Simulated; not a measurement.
System: Si₃Ru₂ (Pbcn, No. 60). Method: PBE-D4 (plane waves, PAW).

Numerical settings: plane-wave cutoff 500 eV, no spin polarisation, scalar-relativistic PAW data made under PBE.

Computed at the level's own relaxed cell.

Q: What does this level give for the equilibrium volume per atom?

A: 
equilibrium volume per atom: 13.59 Å³/atom

Note: the relaxation could not lower the start's symmetry, so the cell can be a saddle point above a distorted one.

Computed values are for the static lattice.

Cost on a shared machine: very roughly 40 core-minutes.
